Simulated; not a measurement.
**(CuBr)7/(CuI)7 zinc blende (110) superlattice on CuI**

A (110) superlattice of 7 layers of CuBr and 7 of CuI (both in the zinc blende type), in-plane lattice that of CuI; the cell holds Cu14Br7I7. Offsets are the edge of CuI less that of CuBr.

Calculation: PBE (plane waves to 420 eV, PAW). No spin–orbit coupling; PBE gaps are too small against experiment; with elements this heavy it can move edges by tenths of an eV. Its k-point mesh 6×4×1, Fermi–Dirac width 0.01 eV.

period: 28.42 Å
in-plane lattice vector: 4.299 Å
strain of bulk CuBr held on this lattice, in plane and along the normal: +6.24 %, then -5.81 %
PBE gap of the superlattice over the mesh and listed points off it: 0.51 eV
valence offset, CuI less CuBr (PBE): +0.04 eV
conduction offset, CuI less CuBr (PBE): +0.87 eV

```
CELL_PARAMETERS angstrom
      4.29921     0.00000     0.00000
      0.00000     6.08000     0.00000
      0.00000     0.00000    28.41513
ATOMIC_POSITIONS crystal
  Cu 0.00000 0.01769 0.00143
  Br 0.50000 0.24538 0.00189
  Cu 0.50000 0.52018 0.06897
  Br 0.00000 0.74536 0.06965
  Cu 0.00000 0.02110 0.13650
  Br 0.50000 0.24542 0.13635
  Cu 0.50000 0.52039 0.20359
  Br 0.00000 0.74504 0.20359
  Cu 0.00000 0.02110 0.27068
  Br 0.50000 0.24542 0.27083
  Cu 0.50000 0.52018 0.33822
  Br 0.00000 0.74536 0.33753
  Cu 0.00000 0.01769 0.40576
  Br 0.50000 0.24538 0.40529
  Cu 0.50000 0.49475 0.47717
  I  0.00000 0.74376 0.47680
  Cu 0.00000 0.99150 0.55276
  I  0.50000 0.24191 0.55210
  Cu 0.50000 0.49149 0.62783
  I  0.00000 0.74154 0.62812
  Cu 0.00000 0.99234 0.70359
  I  0.50000 0.24206 0.70359
  Cu 0.50000 0.49149 0.77936
  I  0.00000 0.74154 0.77906
  Cu 0.00000 0.99150 0.85442
  I  0.50000 0.24191 0.85508
  Cu 0.50000 0.49475 0.93001
  I  0.00000 0.74376 0.93038
```
